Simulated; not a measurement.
Take Li2O2 (space group P6_3/mmc, No. 194; a = 3.1231 Å, c = 7.5647 Å; with O–O pairs, as in a peroxide) as the base.

Levels (PAW): PBEsol (420 eV, without spin-orbit coupling); r2SCAN (500 eV, spin-orbit coupling left out); HSE06 (420 eV, without spin-orbit coupling).

One geometry, relaxed with PBEsol, under each level:

```json
[
 {"level": "PBEsol", "band gap": "2.20 eV", "lowest conduction level above the VBM at special points": "Γ 2.20 eV; M 3.09 eV; L 3.37 eV; A 3.38 eV", "pressure": "0.0 kbar"},
 {"level": "r2SCAN", "band gap": "2.90 eV", "lowest conduction level above the VBM at special points": "Γ 2.90 eV; M 3.81 eV; L 4.14 eV; A 4.13 eV", "pressure": "-1.1 kbar"},
 {"level": "HSE06", "band gap": "[?]", "lowest conduction level above the VBM at special points": "[?]", "pressure": "–"}
]
```

Problem. Give the withheld HSE06 results.

Solution. 
- HSE06, band gap: 4.51 eV
- HSE06, lowest conduction level above the VBM at special points: Γ 4.51 eV; M 5.48 eV; L 5.86 eV

Single points use the geometry relaxed with PBEsol. Their cutoffs differ, which shifts pressures a little. The hybrid gap comes from the SCF mesh plus the semilocal run's edge points and a few special points and is an upper bound. Stability against distortions was not tested.
